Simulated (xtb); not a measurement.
xtb 6.7.1, GFN2-xTB: Cu(nacnac)2 (CC1=CC(C)=[N](C)->[Cu]2([N]1C)[N](C)C(C)=CC(C)=[N]->2C), charge 0, multiplicity 2, 45 atoms. The geometry is a generated start, not checked to be a minimum at this level.

```yaml
run_flags: --grad
method: GFN2-xTB
"--acc": 1 (default)
"--etemp (K)": 300 (default)
basis_functions: 108
valence_electrons: 113
```

Charge 0 and multiplicity 2 are set for this test and not shown to be the ground state. GFN-xTB has no spin term: --uhf 1 sets the occupations alone.

One run each on 1 thread. Values of broydamp tried: 0.02, 0.05, 0.1, 0.2, 0.4 (default), 0.6, 0.8, 1.

Predict the course of the SCC iterations along this series.

Fewest SCC iterations, within one of each other: 0.2 with 15, 0.4 (default) with 15, 0.6 with 15, 0.8 with 15, 1 with 15. The count rises to 23 at 0.02. All converge to one solution.

```csv
broydamp,SCC iterations,end
0.02,23,same solution
0.05,21,same solution
0.1,18,same solution
0.2,15,same solution
0.4 (default),15,same solution
0.6,15,same solution
0.8,15,same solution
1,15,same solution
```
